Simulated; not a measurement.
**Response to strain in ZrSe2**

Base system: ZrSe2 in the CdI2 type structure (space group P-3m1, No. 164; a = 3.660 Å, c = 5.841 Å; layered, stacked along the Cartesian z axis; relaxed with 0.1 eV smearing). Axes: x lies along a and z along c of the hexagonal cell.

Strains are applied to the cell and any free atomic positions relax; under biaxial strain the out-of-plane vector relaxes too.

Calculations: DFT with PBEsol-D3(BJ), PAW potentials and a 420 eV plane-wave cutoff, no SOC.

Only one of these has a band gap. Which?
A) isotropic strain −1.31 %
B) uniaxial strain ε_xx = −0.77 %
C) biaxial strain +2.49 %, plane normal [001], relaxed out of plane
D) isotropic strain +4.22 %
E) isotropic strain −2.11 %

D, isotropic strain +4.22 %. Computed: uniaxial strain ε_xx = −0.77 %: zero; biaxial strain +2.49 %, plane normal [001], relaxed out of plane: zero; isotropic strain −1.31 %: zero; isotropic strain +4.22 %: 0.22 eV; isotropic strain −2.11 %: zero

Whether these cells are dynamically stable was not tested. All final runs are without spin polarisation. The zero or small gap of ZrSe2 can change with the level of theory.
